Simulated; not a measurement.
The reference is CsPbF3 in the cubic perovskite structure (space group Pm-3m, No. 221; a = 4.814 Å).

Now apply this change: a negative pressure, −1 GPa.

Levels (PAW): PBEsol (420 eV, no spin-orbit coupling); PBEsol+SOC (420 eV, noncollinear with spin-orbit coupling).

The geometry is relaxed with PBEsol.

| Property | Value |
|---|---|
| PBEsol pressure | -0.99 GPa |
| PBEsol band gap | 2.72 eV |

**Question.** What does PBEsol+SOC give at this geometry for the pressure, electron mass and band gap?

**Answer.** The pressure decreases by 0.10 GPa, from -0.99 GPa to -1.09 GPa; the electron mass comes out as 0.35 mₑ (at R); the band gap falls by 1.10 eV, from 2.72 eV to 1.62 eV.

Single points use the geometry relaxed with PBEsol. Differences between runs with and without spin-orbit coupling are approximate. Spin-orbit coupling, missing from the scalar runs, can matter with Pb. Load acts through the strain it causes; cell and atoms are relaxed under it. Masses are band curvatures over ±0.01 Å⁻¹ around the edge. No phonon test of stability was made. Many cubic perovskites are stable only at high temperature; tilts and polar distortions were not tested.
